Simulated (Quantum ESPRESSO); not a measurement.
A self-consistent single point of Be (P-3m1, 2 atoms in the cell) with Quantum ESPRESSO.

Computed with PBE, PSlibrary PAW (PBE) pseudopotentials (plane waves; Quantum ESPRESSO).

The change in words: lattice scaled by 0.98; degauss: 0.0073499 Ry → 0.0036749 Ry; K_POINTS: automatic 16 16 9 0 0 0 → automatic 18 18 10 0 0 0. Reference geometry:
```xyz
2
Lattice="1.1393 -1.9733 0.0000 1.1393 1.9733 0.0000 0.0000 0.0000 3.5621" Properties=species:S:1:pos:R:3 pbc="T T T"
Be     1.1393     0.6578     0.9405
Be     1.1393    -0.6578     2.6716
```

Reference input (self-consistent single point, DFT, PBE, plane waves, PSlibrary PAW (PBE) pseudopotentials): ecutwfc = 40 Ry; ecutrho = 240 Ry; occupations = smearing; smearing = fermi-dirac; degauss = 0.0073499 Ry; potentials = {Be: Be.pbe-n-kjpaw_psl.1.0.0.UPF}; K_POINTS = automatic 16 16 9 0 0 0; conv_thr = 1e-10 Ry; mixing_beta = 0.4. This run's input differs from it in these lines:

```diff
@@ -16,3 +16,3 @@
    smearing = 'fermi-dirac'
-   degauss = 0.0073499
+   degauss = 0.0036749
 /
@@ -25,10 +25,10 @@
 ATOMIC_POSITIONS {angstrom}
-Be    1.1392749469    0.6577606973    0.9405261977
-Be    1.1392749469   -0.6577606973    2.6715750000
+Be    1.1164895941    0.6446055677    0.9217156737
+Be    1.1164895941   -0.6446055677    2.6181435000
 K_POINTS {automatic}
-16 16 9  0 0 0
+18 18 10  0 0 0
 CELL_PARAMETERS {angstrom}
-   1.1392749469    -1.9732820919     0.0000000000
-   1.1392749469     1.9732820919     0.0000000000
-   0.0000000000     0.0000000000     3.5621000000
+   1.1164895941    -1.9338167031     0.0000000000
+   1.1164895941     1.9338167031     0.0000000000
+   0.0000000000     0.0000000000     3.4908580000
```

Output, abridged:

```
     Self-consistent Calculation

     iteration #  1     ecut=    40.00 Ry     beta= 0.40

     Threshold (ethr) on eigenvalues was too large:
     Diagonalizing with lowered threshold

     total energy              =     -13.63561567 Ry
     estimated scf accuracy    <       0.00346907 Ry

     iteration #  2     ecut=    40.00 Ry     beta= 0.40

     total energy              =     -13.63590511 Ry
     estimated scf accuracy    <       0.00077461 Ry

     iteration #  3     ecut=    40.00 Ry     beta= 0.40

     total energy              =     -13.63601299 Ry
     estimated scf accuracy    <       0.00007999 Ry

   [... 5 blocks of this kind left out ...]

     iteration #  9     ecut=    40.00 Ry     beta= 0.40

     total energy              =     -13.63604297 Ry
     estimated scf accuracy    <          4.4E-10 Ry

     iteration # 10     ecut=    40.00 Ry     beta= 0.40
     End of self-consistent calculation

     Number of k-points >= 100: set verbosity='high' to print the bands.

     the Fermi energy is     8.6424 ev

!    total energy              =     -13.63604297 Ry
     estimated scf accuracy    <          1.6E-11 Ry
     smearing contrib. (-TS)   =      -0.00014082 Ry
     internal energy E=F+TS    =     -13.63590215 Ry

     convergence has been achieved in  10 iterations

     Forces acting on atoms (cartesian axes, Ry/au):

     atom    1 type  1   force =     0.00000000    0.00000000   -0.01769487
     atom    2 type  1   force =     0.00000000    0.00000000    0.01769487

     Total force =     0.025024     Total SCF correction =     0.000002

          total   stress  (Ry/bohr**3)                   (kbar)     P=       62.88
   0.00030724   0.00000000   0.00000000           45.20        0.00        0.00
   0.00000000   0.00030724   0.00000000            0.00       45.20        0.00
   0.00000000   0.00000000   0.00066777            0.00        0.00       98.23

   JOB DONE.
```

The run converged in 10 iterations. Against the reference run the free energy rises by 11.5 meV/atom, the pressure goes from -1.62 to 6.29 GPa and the largest force goes from 0.390 to 0.455 eV/Å.

The starting cell has typed, rounded lattice constants, without a prior relaxation at this level. Its lattice was rescaled by up to half a per cent. One atom was moved a little off its site on purpose. For this run, on top of that: lattice scaled by 0.98. With a pressure of about 6 GPa the cell is away from its equilibrium volume at this level.
